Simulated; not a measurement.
Band offsets of ZnO less GaN at a (10-10) junction, both in the wurtzite type on the lattice of ZnO, plain interfaces, from a 4/4 superlattice relaxed at PBE. Every level ran on that geometry; hybrids on coarser meshes.

Levels used, each named beside its values: PBE (plane waves to 420 eV, PAW); r2SCAN (plane waves to 500 eV, PAW); HSE06 (plane waves to 420 eV, PAW); HSE06 with spin-orbit coupling (plane waves to 420 eV, PAW). Geometries and values that name no level are of the first. Values not marked SOC have no spin–orbit coupling; PBE gaps are too small against experiment. Its k-point mesh 7×5×1, Fermi–Dirac width 0.01 eV. HSE06 ran on meshes of its own (6×4×4, 5×3×1, 5×3×3); its edges and gaps are taken over the mesh and over extra points off it, mostly where PBE has its edges.

| level | valence offset (eV) | conduction offset (eV) | alignment |
|---|---|---|---|
| PBE | -0.46 | -1.20 | type II |
| r2SCAN | -0.55 | -1.26 | type II |
| HSE06 edges, PBE line-up | [?] | [?] | [?] |
| HSE06 | [?] | [?] | – |
| HSE06+SOC | [?] | [?] | [?] |

Problem. Complete the blanks.

Solution. 
- HSE06 edges, PBE line-up, valence offset (eV): -0.91
- HSE06 edges, PBE line-up, conduction offset (eV): -1.18
- HSE06 edges, PBE line-up, alignment: type II
- HSE06, valence offset (eV): -0.97
- HSE06, conduction offset (eV): -1.24
- HSE06+SOC, valence offset (eV): -0.97
- HSE06+SOC, conduction offset (eV): -1.25
- HSE06+SOC, alignment: type II

Against the last row, PBE's valence offset differs by +0.51 eV and its conduction offset by +0.05 eV (PBE less that row).
